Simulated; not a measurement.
Rb2S (Fm-3m), the program with PBEsol, rigid bands: band gap 2.00 eV, N_c = 5.16e18 cm⁻³ and N_v = 1.72e21 cm⁻³ at 300 K, conductivity masses of 0.344 mₑ (electrons) and 4.15 mₑ (holes). Take k_BT = 0.02585 eV.

Q: What thermal injection velocity √(2k_BT/πm) limits a ballistic channel?

A: 9.17e6 cm/s for electrons and 2.64e6 cm/s for holes, a ratio of √(m_h/m_e) = 3.47, for dilute carriers.

Q: Find the intrinsic carrier density and the intrinsic Fermi level.

A: n_i = √(N_c N_v) exp(−E_g/2k_BT) = 9.42e19 × exp(−38.68) = 1.5e3 cm⁻³. The level lies (k_BT/2) ln(N_v/N_c) = 75 meV from mid-gap (positive towards the conduction band). Each 0.1 eV added to the gap lowers n_i by a factor of 6.9.

Q: A film of it is 8 nm thick. Estimate the confinement energies in an infinite well.

A: ħ²π²/(2m t²) = 0.376 eV·nm²/(m/mₑ × t²) gives 17.1 meV for electrons and 1.42 meV for holes, so the gap would widen to about 2.02 eV. Finite barriers and nonparabolic bands lower this, and with several valleys or bands the heaviest mass along the normal sets the lowest level, not this average.

Rigid, parabolic bands with the computed gap; masses take one relaxation time for all states. Spin-orbit coupling is left out; where it splits the top of the valence band, N_v and the p-type Seebeck coefficient come out somewhat high without it.

Formula and space group known from diffraction (Crystallography Open Database), not checked to be the room-temperature form: Rb2S (Fm-3m).
